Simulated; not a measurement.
A stack in vacuum: WS2 (4×4) on MoTe2 (√13×√13), twisted by 193.9° (MoTe2 trigonal-prismatic (1H); WS2 trigonal-prismatic (1H); layers strained to one cell).

Computed with PBE+D3(BJ) (plane waves to 420 eV, PAW). No spin–orbit coupling; the runs are not spin-polarised; with elements this heavy it can move edges by tenths of an eV. Its k-point mesh 3×3×1, Fermi–Dirac width 0.01 eV. A dipole correction is on.

Question: Predict its spacing, binding, gap and band alignment.

Answer: 
* **gap between facing atomic planes**: 3.36 Å
* **step of the vacuum level across the stack (top less bottom)**: +0.11 eV
* **interaction energy of the frozen layers**: -28.3 meV/Å²
* **interaction energy without the D3 term at this geometry**: +6.2 meV/Å²
* **PBE gap over the mesh and listed points off it**: 1.11 eV
* **valence and conduction edges under the vacuum level of the lower face**: 4.83 and 3.72 eV
* **valence and conduction offsets, upper less lower, from the shift of the potential inside the sheets**: -0.75 and -0.02 eV
* **pair of offsets from the separate layers' vacuum levels**: -0.86 and -0.12 eV
